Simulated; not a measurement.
Structures of equal composition on the (100) surface of rock-salt TaC: a layer of Ni, one atom over each C; a layer of Ni, one atom over each Ta. The slabs share one bottom face, and each structure is named by its start. These are constructed structures in small cells; real faces may alloy, dewet or reconstruct in larger ones, and not all known structures of the face are among them. Slabs of about 14 Å with all that they carry, Fermi-Dirac smearing of 0.1 eV. Bottom of the slabs: a bare face, its two planes held. Relaxed from the named starts with such symmetry as they have, on meshes of like density; energies extrapolated to zero smearing; no spin-orbit coupling, no U. Spin-polarised runs, if any, are marked in brackets, and their order is one that fits the cell; the others ran without spin.

Host crystal: rock-salt TaC, a metal or without a clear band gap (PBE).

Level of theory: PBE (plane waves to 420 eV, PAW).

Task: Put the candidates in order of energy per 1x1 cell, lowest first, for PBE.

Result: a layer of Ni, one atom over each C (0.000 eV [spin start, no net moment]), a layer of Ni, one atom over each Ta (1.498 eV [spin, 0.2 μB a cell])
